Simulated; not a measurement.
Structure of liquid or glassy (it is in mid-quench) Ta20O30 (periodic cell): The frame is taken from the quench, at a set temperature of 1885 K (mean kinetic temperature of the ramp that ends there 1984 K), run with the CHGNet potential and a short-range wall. O atoms were pushed apart under 1.9 Å during the dynamics, to hinder bonds among them. The volume is set by the preparation, not predicted. It is a model cell: composition and starting density were chosen by hand, and all elements were melted together. Formal charges leave 40 electrons over. Levels lie close to the Fermi energy in this frame, and no moments were tried. The stretch lasted under a few ps.

```
CELL_PARAMETERS angstrom
      8.68887     0.00000     0.00000
      0.00000     8.68887     0.00000
      0.00000     0.00000     8.68887
ATOMIC_POSITIONS crystal
  Ta 0.61946 0.66628 0.08496
  Ta 0.66181 0.01040 0.86295
  Ta 0.46225 0.21874 0.07806
  Ta 0.30469 0.99956 0.58268
  Ta 0.51050 0.92967 0.18316
  Ta 0.92238 0.61669 0.19855
  Ta 0.81661 0.72718 0.69653
  Ta 0.37589 0.43319 0.52967
  Ta 0.86906 0.18457 0.22673
  Ta 0.17939 0.64841 0.85331
  Ta 0.15743 0.99837 0.21187
  Ta 0.29671 0.73021 0.19060
  Ta 0.21193 0.36753 0.15552
  Ta 0.03238 0.00020 0.69486
  Ta 0.09182 0.71125 0.44893
  Ta 0.68967 0.96455 0.50129
  Ta 0.59644 0.43544 0.80371
  Ta 0.90261 0.34724 0.85840
  Ta 0.16688 0.16109 0.90937
  Ta 0.68376 0.49264 0.47800
  O  0.80182 0.28165 0.39725
  O  0.04845 0.24350 0.71462
  O  0.35260 0.72929 0.93915
  O  0.18608 0.42164 0.95490
  O  0.96108 0.54092 0.41752
  O  0.18576 0.51976 0.63434
  O  0.63321 0.73201 0.51625
  O  0.00640 0.82911 0.84566
  O  0.22117 0.79879 0.65877
  O  0.56092 0.41314 0.02440
  O  0.07596 0.24117 0.29358
  O  0.62537 0.63705 0.86871
  O  0.09433 0.95905 0.44083
  O  0.68254 0.52092 0.27651
  O  0.57191 0.32454 0.58192
  O  0.31930 0.66418 0.39105
  O  0.74430 0.20223 0.03737
  O  0.80015 0.97341 0.28077
  O  0.81370 0.76426 0.06193
  O  0.30565 0.20422 0.61586
  O  0.31713 0.01482 0.04525
  O  0.50539 0.15954 0.83561
  O  0.93855 0.42746 0.09010
  O  0.99154 0.00102 0.05726
  O  0.50420 0.92661 0.70646
  O  0.95381 0.55203 0.79964
  O  0.46047 0.92867 0.42108
  O  0.38678 0.26159 0.31933
  O  0.76262 0.10258 0.65736
  O  0.09586 0.66983 0.07895
```

The numbers are results of PBE, scalar-relativistic without spin-orbit coupling (plane waves to 420 eV, PAW), not measurements. Sampling: one k-point at (1/4, 1/4, 1/4); Fermi-Dirac width 0.1 eV; no spin polarisation. One k-point is coarse where levels lie close to the Fermi energy, as here: forces can move by some tenths of an eV/Å on a denser mesh.

### Question
What static pressure (without the ions' kinetic part) does the frame have on this sampling and cutoff?

### Answer
3.08 GPa

### Question
Give the DFT forces beside those of the CHGNet potential, and the mean absolute difference of the components.

### Answer

```json
[
 {"atom": "Ta1", "Fx": "-0.75", "Fy": "-0.67", "Fz": "0.12", "Fx CHGNet": "0.23", "Fy CHGNet": "-1.34", "Fz CHGNet": "0.87"},
 {"atom": "Ta2", "Fx": "-1.20", "Fy": "0.09", "Fz": "-1.20", "Fx CHGNet": "-0.65", "Fy CHGNet": "0.86", "Fz CHGNet": "-2.11"},
 {"atom": "Ta3", "Fx": "0.63", "Fy": "-1.82", "Fz": "0.09", "Fx CHGNet": "1.34", "Fy CHGNet": "-0.20", "Fz CHGNet": "0.07"},
 {"atom": "Ta4", "Fx": "4.51", "Fy": "-1.15", "Fz": "0.65", "Fx CHGNet": "2.98", "Fy CHGNet": "-1.36", "Fz CHGNet": "-0.03"},
 {"atom": "Ta5", "Fx": "0.01", "Fy": "2.24", "Fz": "1.92", "Fx CHGNet": "0.79", "Fy CHGNet": "1.66", "Fz CHGNet": "1.22"},
 {"atom": "Ta6", "Fx": "-1.59", "Fy": "0.60", "Fz": "-0.09", "Fx CHGNet": "-1.60", "Fy CHGNet": "0.28", "Fz CHGNet": "0.58"},
 {"atom": "Ta7", "Fx": "-1.41", "Fy": "-1.26", "Fz": "0.31", "Fx CHGNet": "-0.49", "Fy CHGNet": "0.10", "Fz CHGNet": "0.24"},
 {"atom": "Ta8", "Fx": "-2.68", "Fy": "-1.16", "Fz": "0.11", "Fx CHGNet": "-2.30", "Fy CHGNet": "-1.46", "Fz CHGNet": "-0.37"},
 {"atom": "Ta9", "Fx": "-0.42", "Fy": "-0.96", "Fz": "-1.67", "Fx CHGNet": "-0.15", "Fy CHGNet": "-1.92", "Fz CHGNet": "-0.93"},
 {"atom": "Ta10", "Fx": "-2.13", "Fy": "0.22", "Fz": "-3.17", "Fx CHGNet": "-1.75", "Fy CHGNet": "-0.23", "Fz CHGNet": "-3.31"},
 {"atom": "Ta11", "Fx": "-1.94", "Fy": "1.12", "Fz": "0.85", "Fx CHGNet": "-1.95", "Fy CHGNet": "1.68", "Fz CHGNet": "-0.78"},
 {"atom": "Ta12", "Fx": "-0.78", "Fy": "-2.08", "Fz": "-2.68", "Fx CHGNet": "-0.34", "Fy CHGNet": "-1.58", "Fz CHGNet": "-1.87"},
 {"atom": "Ta13", "Fx": "-0.87", "Fy": "-1.66", "Fz": "4.73", "Fx CHGNet": "0.06", "Fy CHGNet": "-1.30", "Fz CHGNet": "4.04"},
 {"atom": "Ta14", "Fx": "-3.94", "Fy": "-1.91", "Fz": "-1.07", "Fx CHGNet": "-2.59", "Fy CHGNet": "-1.98", "Fz CHGNet": "0.04"},
 {"atom": "Ta15", "Fx": "1.30", "Fy": "0.76", "Fz": "3.42", "Fx CHGNet": "1.66", "Fy CHGNet": "0.56", "Fz CHGNet": "2.60"},
 {"atom": "Ta16", "Fx": "-0.58", "Fy": "-2.36", "Fz": "1.10", "Fx CHGNet": "-0.76", "Fy CHGNet": "-2.24", "Fz CHGNet": "0.29"},
 {"atom": "Ta17", "Fx": "-1.55", "Fy": "-3.00", "Fz": "-2.35", "Fx CHGNet": "0.10", "Fy CHGNet": "-2.35", "Fz CHGNet": "-1.29"},
 {"atom": "Ta18", "Fx": "-0.02", "Fy": "-0.08", "Fz": "0.73", "Fx CHGNet": "-0.51", "Fy CHGNet": "-0.58", "Fz CHGNet": "1.18"},
 {"atom": "Ta19", "Fx": "1.41", "Fy": "0.38", "Fz": "0.77", "Fx CHGNet": "-0.83", "Fy CHGNet": "0.15", "Fz CHGNet": "0.97"},
 {"atom": "Ta20", "Fx": "0.93", "Fy": "-0.40", "Fz": "4.65", "Fx CHGNet": "1.46", "Fy CHGNet": "0.68", "Fz CHGNet": "3.46"},
 {"atom": "O21", "Fx": "-1.47", "Fy": "0.56", "Fz": "0.51", "Fx CHGNet": "-1.10", "Fy CHGNet": "0.98", "Fz CHGNet": "0.74"},
 {"atom": "O22", "Fx": "-1.70", "Fy": "-0.60", "Fz": "1.07", "Fx CHGNet": "-1.11", "Fy CHGNet": "-0.16", "Fz CHGNet": "1.04"},
 {"atom": "O23", "Fx": "0.01", "Fy": "-0.92", "Fz": "0.85", "Fx CHGNet": "0.66", "Fy CHGNet": "0.10", "Fz CHGNet": "1.16"},
 {"atom": "O24", "Fx": "0.77", "Fy": "1.43", "Fz": "-4.50", "Fx CHGNet": "0.14", "Fy CHGNet": "0.92", "Fz CHGNet": "-4.24"},
 {"atom": "O25", "Fx": "-0.91", "Fy": "0.08", "Fz": "-0.53", "Fx CHGNet": "-1.16", "Fy CHGNet": "-0.75", "Fz CHGNet": "-0.19"},
 {"atom": "O26", "Fx": "2.03", "Fy": "0.61", "Fz": "0.23", "Fx CHGNet": "2.00", "Fy CHGNet": "0.52", "Fz CHGNet": "-0.05"},
 {"atom": "O27", "Fx": "3.46", "Fy": "-0.67", "Fz": "0.70", "Fx CHGNet": "2.56", "Fy CHGNet": "-0.97", "Fz CHGNet": "0.89"},
 {"atom": "O28", "Fx": "-0.10", "Fy": "-1.17", "Fz": "-1.66", "Fx CHGNet": "0.19", "Fy CHGNet": "-1.07", "Fz CHGNet": "-2.42"},
 {"atom": "O29", "Fx": "-0.86", "Fy": "0.52", "Fz": "0.11", "Fx CHGNet": "-0.77", "Fy CHGNet": "-0.05", "Fz CHGNet": "0.20"},
 {"atom": "O30", "Fx": "-0.86", "Fy": "1.30", "Fz": "0.46", "Fx CHGNet": "-0.75", "Fy CHGNet": "1.10", "Fz CHGNet": "0.50"},
 {"atom": "O31", "Fx": "1.00", "Fy": "-0.59", "Fz": "-0.44", "Fx CHGNet": "0.94", "Fy CHGNet": "-0.62", "Fz CHGNet": "-0.02"},
 {"atom": "O32", "Fx": "0.97", "Fy": "1.89", "Fz": "-1.99", "Fx CHGNet": "0.65", "Fy CHGNet": "1.57", "Fz CHGNet": "-2.36"},
 {"atom": "O33", "Fx": "0.79", "Fy": "0.46", "Fz": "0.63", "Fx CHGNet": "0.48", "Fy CHGNet": "0.25", "Fz CHGNet": "0.55"},
 {"atom": "O34", "Fx": "0.04", "Fy": "3.04", "Fz": "-6.04", "Fx CHGNet": "-0.13", "Fy CHGNet": "1.60", "Fz CHGNet": "-4.43"},
 {"atom": "O35", "Fx": "0.49", "Fy": "0.20", "Fz": "0.43", "Fx CHGNet": "-0.56", "Fy CHGNet": "0.70", "Fz CHGNet": "0.65"},
 {"atom": "O36", "Fx": "0.21", "Fy": "-2.30", "Fz": "2.84", "Fx CHGNet": "0.05", "Fy CHGNet": "-1.88", "Fz CHGNet": "2.67"},
 {"atom": "O37", "Fx": "0.58", "Fy": "-0.73", "Fz": "-0.95", "Fx CHGNet": "0.18", "Fy CHGNet": "-0.61", "Fz CHGNet": "-1.41"},
 {"atom": "O38", "Fx": "-1.63", "Fy": "0.88", "Fz": "2.43", "Fx CHGNet": "-1.77", "Fy CHGNet": "1.12", "Fz CHGNet": "1.92"},
 {"atom": "O39", "Fx": "0.04", "Fy": "-0.95", "Fz": "1.30", "Fx CHGNet": "-0.60", "Fy CHGNet": "-0.75", "Fz CHGNet": "1.06"},
 {"atom": "O40", "Fx": "0.72", "Fy": "2.45", "Fz": "-0.37", "Fx CHGNet": "0.52", "Fy CHGNet": "2.44", "Fz CHGNet": "-0.91"},
 {"atom": "O41", "Fx": "0.62", "Fy": "-0.05", "Fz": "-0.93", "Fx CHGNet": "0.37", "Fy CHGNet": "0.04", "Fz CHGNet": "-0.56"},
 {"atom": "O42", "Fx": "0.10", "Fy": "2.56", "Fz": "2.39", "Fx CHGNet": "0.60", "Fy CHGNet": "2.71", "Fz CHGNet": "2.69"},
 {"atom": "O43", "Fx": "-0.55", "Fy": "-1.69", "Fz": "0.34", "Fx CHGNet": "-0.65", "Fy CHGNet": "-1.63", "Fz CHGNet": "-0.23"},
 {"atom": "O44", "Fx": "2.76", "Fy": "2.02", "Fz": "1.37", "Fx CHGNet": "2.96", "Fy CHGNet": "2.50", "Fz CHGNet": "2.03"},
 {"atom": "O45", "Fx": "0.91", "Fy": "0.71", "Fz": "0.01", "Fx CHGNet": "0.77", "Fy CHGNet": "0.09", "Fz CHGNet": "-0.43"},
 {"atom": "O46", "Fx": "-0.27", "Fy": "0.10", "Fz": "0.61", "Fx CHGNet": "-0.84", "Fy CHGNet": "0.03", "Fz CHGNet": "0.18"},
 {"atom": "O47", "Fx": "1.39", "Fy": "1.54", "Fz": "-1.68", "Fx CHGNet": "0.59", "Fy CHGNet": "0.93", "Fz CHGNet": "-1.29"},
 {"atom": "O48", "Fx": "-0.16", "Fy": "1.97", "Fz": "-2.12", "Fx CHGNet": "-0.28", "Fy CHGNet": "1.98", "Fz CHGNet": "-1.37"},
 {"atom": "O49", "Fx": "1.07", "Fy": "0.10", "Fz": "0.16", "Fx CHGNet": "0.58", "Fy CHGNet": "-0.78", "Fz CHGNet": "0.49"},
 {"atom": "O50", "Fx": "1.61", "Fy": "0.36", "Fz": "-2.46", "Fx CHGNet": "0.77", "Fy CHGNet": "0.27", "Fz CHGNet": "-1.74"}
]
```
(forces in eV/Å)
Mean absolute difference 0.497 eV/Å against an r.m.s. DFT component of 1.65 eV/Å.
